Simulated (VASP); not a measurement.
# NaI: band gap against strain

NaI (rock salt, Fm-3m, 32.707 Å³/atom and stress up to 0.07 GPa in the relaxed cell, cube axes along x, y and z) under an equal strain ε along x and y, with z held. PBEsol in VASP (plane waves, PAW), 480 eV, 8×8×8 Γ-centred mesh, Gaussian smearing 0.05 eV; ions are relaxed, or left where forces stay under 0.02 eV/Å, within the symmetry of each cell. Gaps are the smallest on the run's k-mesh, which can miss an edge that lies off it, without spin-orbit coupling; in all rows the valence edge lies at Γ and the conduction edge at Γ.

Here s stands for strain and Eg for gap.

| strain (%) | gap (eV) |
|---|---|
| 0.00 | 3.599 |
| 0.50 | 3.570 |
| 1.00 | 3.542 |
| 1.50 | 3.515 |
| 3.00 | ? |

Taking a straight line for Eg over the 4 complete rows: Means: s 0.75000, Eg 3.5565. About the means, the sum of products is -0.070000 and the sum of squares of s is 1.2500; the slope is their ratio. Least squares gives Eg = 3.5985 - 0.05600·s. Residuals (row less fit): 0.0005, -0.0005, -0.0005, 0.0005; standard error 0.0007 (degrees of freedom: 2). Over these rows the gap moves by -5.60 ± 0.06 eV per unit strain.

Problem. What does the fit predict for Eg at s = 3.00, and how far is the calculated value from it?

Solution. Eg = 3.5985 - 0.05600 × 3.0 = 3.4305 eV. The calculation gives 3.438 eV, 0.0075 eV above the prediction (4.7 % of the range of Eg in the table). The row lies outside the fitted rows, so this is an extrapolation. From the scatter of the fitted rows alone, a prediction at this place has a standard error of 0.0016 eV, so the miss is 4.7 times that.

A polynomial of degree 2 through the 6 other runs of the series gives 3.438 there, so most of the miss is curvature that the fit leaves out. Spin-orbit coupling is left out, which can shift this property for NaI. Rows are the converged runs of the series near zero and its far end, less any whose ions stayed unrelaxed beside relaxed ones; series whose fitted rows scatter by over a few per cent of the range, as at a crossing or softening among them, aren't shown in this form. Most that stay on the fit to the last digits aren't either.
